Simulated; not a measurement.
# Response to strain in InP

Take InP in the zinc blende structure (space group F-43m, No. 216; a = 5.827 Å) as the base. Axes: x, y, z lie along the cube axes.

Strains are applied to the cell and any free atomic positions relax; under biaxial strain the out-of-plane vector relaxes too.

All numbers come from LDA/PAW, no spin-orbit coupling.

Candidates:
(a) biaxial strain +3.00 %, plane normal [001], relaxed out of plane
(b) biaxial strain −2.50 %, plane normal [001], relaxed out of plane
(c) biaxial strain −2.00 %, plane normal [001], relaxed out of plane
(d) biaxial strain +1.00 %, plane normal [001], relaxed out of plane
(e) biaxial strain −0.50 %, plane normal [001], relaxed out of plane

Task: Order them by out-of-plane strain, lowest first.

Result: (a) biaxial strain +3.00 %, plane normal [001], relaxed out of plane (-3.46 %), (d) biaxial strain +1.00 %, plane normal [001], relaxed out of plane (-1.13 %), (e) biaxial strain −0.50 %, plane normal [001], relaxed out of plane (+0.56 %), (c) biaxial strain −2.00 %, plane normal [001], relaxed out of plane (+2.22 %), (b) biaxial strain −2.50 %, plane normal [001], relaxed out of plane (+2.75 %)

No phonon test of stability was made.
